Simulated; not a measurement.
Functionals compared on NH2 on monolayer 1H MoS2, one in a 3x3 cell, started at the site 'top S', in the program (plane waves, PAW). The structure was relaxed with PBE; the other rows are single points on it, each with its references at the same level. Cutoff 420 eV (500 eV for r2SCAN). The points keep PBE's geometry, so relaxation under the other functionals is left out.

Host crystal: monolayer 1H MoS2, with a band gap (PBE, scalar-relativistic without spin-orbit coupling).

Model: 30-atom slab, 2x2x1 mesh, Fermi-Dirac 0.01 eV, dipole correction, 1 atoms held, the rest relaxed; symmetry of the start imposed; spin-polarised, ending with about 1.0 μB a cell; orders that need a larger cell were not tried, no spin-orbit, no U, no dispersion correction. At the end it is bonded to S. In PBE it is, or lies within 0.03 eV of, the lowest of the starts that converged. These notes are the PBE run's. r2SCAN: The program's check for a lower electronic state was not made. Adsorption energies are against NH3(g) − ½ H2(g). A negative adsorption energy means that the adsorbate is more stable on the surface than in its reference.

```
functional  adsorption energy (eV)  magnetic moment of the cell (μB)  rough cost of the single point
----------  ----------------------  --------------------------------  ------------------------------
PBE                           2.54                              1.00                               –
RPBE                          2.69                              1.00   very roughly 2.9 core-minutes
r2SCAN                        2.55                              1.00   around 7 core-minutes (rough)
```

The program is a first-principles code.
